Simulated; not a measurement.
The parent structure is WSe$_{2}$ in the 2H-MoS2 type structure (space group P6_3/mmc, No. 194; a = 3.279 Å, c = 12.786 Å; layered, stacked along the Cartesian z axis).

Computed with DFT with PBE-D3(BJ), PAW potentials and a 420 eV plane-wave cutoff, without spin-orbit coupling, earlier PAW set.

Before the change:

* **Lattice parameter a**: 3.279 Å

Modification: the layers are restacked (two layers a cell, second turned by 180° and shifted by a/√3 the other way, start P6_3/mmc; a/√3 is a third of the long diagonal of a hexagonal layer's cell, and shifts in brackets are in units of the in-plane vectors) and relaxed.

Starting cell:

```xyz
6
Lattice="-1.6395 -2.8397 0.0000 -1.6395 2.8397 0.0000 0.0000 0.0000 -12.7858" Properties=species:S:1:pos:R:3 pbc="T T T"
Se    -1.6395    -0.9466     0.0000
W     -1.6395     0.9466   -11.1015
Se    -1.6395    -0.9466    -9.4173
Se    -1.6395     2.8397    -6.3929
W     -1.6395     0.9466    -4.7086
Se    -1.6395     2.8397    -3.0244
```

Estimate the effect on the energy relative to the base.

The energy increases by 11 meV/atom.

What happens to the lattice parameter a?

The lattice parameter a goes up by 0.008 Å (3.279 Å → 3.287 Å).

Stability against distortions was not tested.
